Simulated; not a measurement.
Time series of an NVE run of TiC (rock salt; ideal stoichiometry), cell Ti32C32, with the crystal as the starting point [in the run: it stayed crystalline; density 4.59 g/cm³, volume +7 % from the start crystal's; sampled at one k-point, (0.25, 0.25, 0.25), which leaves a false shear stress in this cubic crystal]. Method: PBE (plane waves, PAW). Free energies are counted from the first row's. On the run's last frame a denser k-mesh moved the forces by 0.112 eV/Å rms, the static pressure by -0.21 GPa and the free energy by -8 meV/atom, which is about how far such values are converged.

```
t (fs)  F − F0 (eV)  E_kin (eV)  P (GPa)
------  -----------  ----------  -------
0.0           0.000      15.525     2.01
64.0         -4.219      19.736    -0.55
128.0        -3.199      18.716     0.17
192.0        -0.847      16.372     0.90
256.0        -2.726      18.247     0.38
320.0        -0.295      15.817     1.09
384.0        -2.528      18.045     1.25
448.0        -1.849      17.369     1.33
512.0        -2.188      17.707     1.26
576.0        -2.604      18.123     0.15
640.0        -3.234      18.751     0.58
704.0        -2.166      17.682     0.81
768.0        -0.305      15.828     3.31
832.0        -1.462      16.981    -0.19
896.0        -1.078      16.599     2.73
960.0        -3.298      18.815    -0.73
1024.0       -2.983      18.504    -0.41
1088.0       -2.060      17.579     0.06
1152.0        0.302      15.220     3.13
1216.0       -1.443      16.965     0.68
1280.0       -3.501      19.014    -0.21
1344.0       -0.681      16.203     1.10
1408.0       -1.732      17.255     0.58
1472.0       -3.092      18.611    -0.72
1536.0       -3.007      18.524     0.25
1600.0       -3.877      19.395    -0.32
1664.0       -2.893      18.412    -0.33
1728.0       -1.400      16.922     0.74
1792.0       -3.313      18.830    -0.22
1856.0       -5.175      20.689    -0.55
1920.0       -3.235      18.752    -0.41
1984.0       -3.248      18.768     0.91
2048.0       -4.529      20.049    -0.83
2112.0       -4.318      19.834    -0.78
2176.0       -3.135      18.653    -0.15
2240.0       -5.139      20.655    -0.16
2304.0       -3.130      18.647     0.07
2368.0       -3.528      19.042    -0.73
2432.0       -1.761      17.281     1.09
2496.0       -2.520      18.040     0.67
2560.0       -3.986      19.505    -0.61
2624.0       -2.622      18.141     0.17
2688.0       -2.977      18.496    -1.16
2752.0       -0.437      15.960     1.21
2816.0        0.054      15.468     1.67
2880.0       -2.156      17.675     0.87
2944.0       -2.774      18.290    -0.63
3008.0       -1.914      17.433     0.99
3072.0       -2.864      18.380    -0.01
3136.0        0.062      15.461     1.99
3200.0       -0.736      16.257     0.46
```

Problem. Estimate the mean temperature and pressure of the run and judge its energy conservation.

Solution. With 3N − 3 = 189 degrees of freedom, T = 2⟨E_kin⟩/((3N − 3)k_B) = 2202 ± 3 K over all steps; mean pressure 0.44 ± 0.09 GPa; F + E_kin drifts by -0.01 meV/atom per ps, negligible against the kinetic energy.
